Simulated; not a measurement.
End structure of the (111) surface of silicon, Cl on every dangling bond (bottom of the slab: built like the top, H on every dangling bond, free):

```
CELL_PARAMETERS angstrom
      3.86787     0.00000     0.00000
     -1.93394     3.34968     0.00000
      0.00000     0.00000    30.00000
ATOMIC_POSITIONS crystal
  Si 0.00000 0.00000 0.31917
  Si 0.33333 0.66667 0.34455
  Si 0.33333 0.66667 0.42338
  Si 0.66667 0.33333 0.44969
  Si 0.66667 0.33333 0.52864
  Si 0.00000 0.00000 0.55496
  Si 0.00000 0.00000 0.63398
  Si 0.33333 0.66667 0.65970
  H  0.00000 0.00000 0.26901
  Cl 0.33333 0.66667 0.72890
```

Model: 10-atom slab, 13.9 Å thick at the start with caps and adatoms (thin: gaps and levels are the slab's own), 9x9x1 mesh, Fermi-Dirac 0.025 eV, dipole correction, 2 atoms held, the rest relaxed; held to the start's symmetry, so lower structures may exist; no spin, no spin-orbit, no U. It is one candidate, not shown to be the stable structure of the face.

Predict the gap of the slab on its k-mesh from PBE run with an electronic-structure code.

0.92 eV

Predict the highest filled level below the top vacuum level from PBE.

5.79 eV
